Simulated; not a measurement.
Start from CdS in the zinc blende structure (space group F-43m, No. 216).

```yaml
crystal:
  lattice:
    - [0.00000, 2.91217, 2.91217]
    - [2.91217, 0.00000, 2.91217]
    - [2.91217, 2.91217, 0.00000]
  atoms:
    - { symbol: S, position: [0.75000, 0.75000, 0.75000] }
    - { symbol: Cd, position: [0.00000, 0.00000, 0.00000] }
```

Cartesian axes are those of the cell as printed.

Method: PBEsol (PAW, spin-orbit coupling left out).

Strains are applied to the cell and any free atomic positions relax; under biaxial strain the out-of-plane vector relaxes too.

One change was made to it. Results:

| quantity | base | after |
|---|---|---|
| band gap | 1.01 eV | 1.00 eV |
| energy relative to the base (free energy F) | 0 meV/atom | +0.8 meV/atom |
| electron mass | 0.11 mₑ (at Γ) | 0.11 mₑ (at Γ) |
| pressure (mean of the normal stresses, compression positive) | 0.00 GPa | 0.35 GPa |

### Question
Which change produced these results?
A. uniaxial strain ε_yy = −2.10 %
B. biaxial strain +0.71 %, plane normal [001], relaxed out of plane
C. biaxial strain −1.04 %, plane normal [001], relaxed out of plane
D. tensor shear ε_yz = +0.79 %

### Answer
C, biaxial strain −1.04 %, plane normal [001], relaxed out of plane. For comparison, the pressure in the other runs: tensor shear ε_yz = +0.79 % gives 0.00 GPa; uniaxial strain ε_yy = −2.10 % gives 1.35 GPa; biaxial strain +0.71 %, plane normal [001], relaxed out of plane gives -0.22 GPa.

Masses are band curvatures over ±0.01 Å⁻¹ around the edge. No phonon test of stability was made.
